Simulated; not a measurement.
# CdSe (zinc blende type) under epitaxial strain on (001)

In-plane vectors held, the normal and the atoms relaxed at PBE; strains carry about 0.1 % of mesh error. Materials are held in the type named, stable or not.

Values marked by level come from PBE (plane waves to 420 eV, PAW); r2SCAN (plane waves to 500 eV, PAW); PBE with spin-orbit coupling (plane waves to 420 eV, PAW); HSE06 (plane waves to 420 eV, PAW); HSE06 with spin-orbit coupling (plane waves to 420 eV, PAW). Geometries and values that name no level are of the first. Values not marked SOC have no spin–orbit coupling; PBE gaps are too small against experiment. HSE06 ran on meshes of its own (5×5×3, 4×4×3, 4×4×4); its edges and gaps are taken over the mesh and over extra points off it, mostly where PBE has its edges.

| in-plane lattice of | strain a1 (%) | strain a2 (%) | strain along the normal (%) | PBE gap (eV) | HSE06 gap (eV) | HSE06+SOC gap (eV) |
|---|---|---|---|---|---|---|
| InP -3 % | -6.69 | -6.69 | +8.76 | 0.33 | 1.25 | – |
| CdS -1 % | -5.32 | -5.32 | +7.03 | 0.38 | 1.30 | 1.17 |
| CdS | -4.36 | -4.36 | +5.79 | 0.41 | 1.33 | 1.20 |
| InP | -3.80 | -3.80 | +5.07 | 0.43 | 1.35 | 1.22 |
| CdS +1 % | -3.40 | -3.40 | +4.55 | 0.44 | 1.36 | 1.23 |
| CdSe -3 % | -2.99 | -2.99 | +4.01 | 0.45 | 1.37 | 1.24 |
| CdSe -2 % | -1.99 | -1.99 | +2.71 | 0.47 | 1.39 | 1.26 |
| CdSe -1 % | -0.99 | -0.99 | +1.34 | 0.48 | 1.40 | 1.27 |
| HgSe | +1.06 | +1.06 | -1.47 | 0.43 | 1.34 | – |
| CdSe +2 % | +2.01 | +2.01 | -2.84 | 0.38 | 1.29 | 1.19 |
| CdSe +3 % | +3.01 | +3.01 | -4.29 | 0.33 | 1.23 | 1.14 |
| MgTe | +5.07 | +5.07 | (withheld) | 0.22 | 1.11 | – |
| CdTe | +6.81 | +6.81 | -10.14 | 0.14 | 1.02 | 0.96 |
| CdTe +3 % | +10.02 | +10.02 | -15.28 | 0.00 | 0.85 | 0.80 |

Q: What belongs in the gaps?

A: 
- MgTe, strain along the normal (%): -7.38
